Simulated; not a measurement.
Functionals compared on a constructed model of the (111) surface of fcc Pd, a pseudomorphic layer of W in the host's stacking (bottom of the slab: a bare face, its two planes held), in the program (plane waves, PAW). The structure was relaxed with PBE; the other rows are single points on it. Cutoff 420 eV.

Set-up: 7 atoms, 14.1 Å thick at the start; mesh 15x15x1; 0.1 eV smearing; dipole correction on; 2 atoms held, the rest relaxed; start symmetry kept, larger cells not searched; no spin, no spin-orbit, no U. It is one candidate, not shown to be the stable structure of the face. These notes are the PBE run's.

| functional | work function of the top face (eV) | rough cost of the single point |
|---|---|---|
| PBE | 5.49 | – |
| RPBE | 5.36 | about 20 core-seconds (a rough figure) |

The program is an electronic-structure code.
